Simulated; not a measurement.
# MoSe2 (1×1) on TiS2 (1×1), started at antiparallel, shifted by (2/3,1/3) (TiS2 octahedral (1T); MoSe2 trigonal-prismatic (1H); facing atoms over hollows or bridges; layers strained to one cell)

Method: PBE+D3(BJ) (plane waves to 420 eV, PAW). Scalar-relativistic, without spin–orbit coupling; the runs are not spin-polarised. Its k-point mesh 15×15×1, Fermi–Dirac width 0.05 eV. A dipole correction is on. The TiS2 sheet is a semimetal at this level, with slightly overlapping bands, and the barriers treat it as the metal; PBE tends to close small gaps.

- gap between facing atomic planes = 2.96 Å
- step of the vacuum level across the stack (top less bottom) = -0.49 eV
- in-plane strain of MoSe2 against the same sheet relaxed alone = +2.7 %
- interaction energy of the frozen layers = -29.8 meV/Å²
- interaction energy without the D3 term at this geometry = +5.0 meV/Å²
- work functions of the lower and upper faces = 5.74 and 5.25 eV
- electron and hole barriers of MoSe2, by shifting the isolated sheet's edges rigidly with the potential inside it = 1.13 and 0.16 eV (this leaves out mixing between the layers: in the stack itself a mostly-MoSe2 state at Γ lies almost at the Fermi level, so the hole barrier there nearly vanishes)
- work function of the free TiS2 face = 5.78 eV
- electron barrier by the Schottky–Mott rule, from the layers frozen as in the stack = 1.65 eV

```
CELL_PARAMETERS angstrom
      3.37198     0.00000     0.00000
     -1.68599     2.92022     0.00000
      0.00000     0.00000    27.30000
ATOMIC_POSITIONS crystal
  S  0.66667 0.33333 0.33286
  Ti 0.00000 0.00000 0.38516
  S  0.33333 0.66667 0.43753
  Se 0.00000 0.00000 0.54590
  Mo 0.33333 0.66667 0.60599
  Se 0.00000 0.00000 0.66619
```
